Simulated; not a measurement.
A junction of BeTe and MgSe (zinc blende or diamond type) with the (110) plane, the lattice of BeTe, plain interfaces has a valence offset of -1.34 eV and a conduction offset of -0.77 eV (MgSe less BeTe; cell of 7/7 layers).

Plane-wave PAW runs of the program at 420 eV without spin–orbit coupling: superlattices relaxed at PBE give the line-up of the potential, and HSE06 the edges of the strained bulks, on coarser meshes and at the points of PBE's edges. Conduction edges are the lowest valleys, and lattices are PBE's, which mostly lie over measured ones. Materials are held in the type named, stable or not, and perovskites are cubic and untilted by symmetry.

The pair is picked from cases where an offset moves by 0.05 eV or more; larger jumps than 0.2 eV per 1 % of strain, or 0.6 eV, are left out as doubtful line-ups.

Task: How do they change on going to the lattice of Ge, all else kept?

Result: The valence offset moves by -0.16 eV to -1.50 eV, and the conduction offset stays within 0.05 eV, at -0.74 eV.
